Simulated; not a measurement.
**TlBiS2: response to strain**

Consider TlBiS2 (space group R-3m, No. 166; a = 4.085 Å, c = 21.696 Å (hexagonal axes)). Axes: x lies along a and z along c of the hexagonal cell.

Strains are applied to the cell and any free atomic positions relax.

Method: PBEsol (PAW; 420 eV plane waves; without spin-orbit coupling).

Notes on the quantities. energy relative to the base: free energy F; pressure: mean of the normal stresses, compression positive.

```
change                          band gap  energy relative to the base    pressure  volume per atom
------------------------------  --------  ---------------------------  ----------  ---------------
base                             0.15 eV                   0 meV/atom     0.0 GPa         26.13 Å³
uniaxial strain ε_zz = −2.40 %      zero                +3.1 meV/atom     1.1 GPa         25.51 Å³
uniaxial strain ε_zz = −1.80 %      zero                   (withheld)     0.8 GPa         25.66 Å³
uniaxial strain ε_zz = −1.20 %   0.06 eV                   (withheld)  (withheld)         25.82 Å³
uniaxial strain ε_zz = −0.60 %   0.11 eV                +0.2 meV/atom  (withheld)         25.98 Å³
```

Task: What belongs in the blanks?

Result: 
- uniaxial strain ε_zz = −1.80 %, energy relative to the base: +1.7 meV/atom
- uniaxial strain ε_zz = −1.20 %, energy relative to the base: +0.8 meV/atom
- uniaxial strain ε_zz = −1.20 %, pressure: 0.55 GPa
- uniaxial strain ε_zz = −0.60 %, pressure: 0.27 GPa

With Bi and Tl present, leaving out spin-orbit coupling can change the band edges. Whether these cells are dynamically stable was not tested. The final runs are not spin-polarised. Gaps under 0.05 eV, about the width of the smearing, are given as zero. A zero or small gap of TlBiS2 can be the functional's error rather than a property of the material.
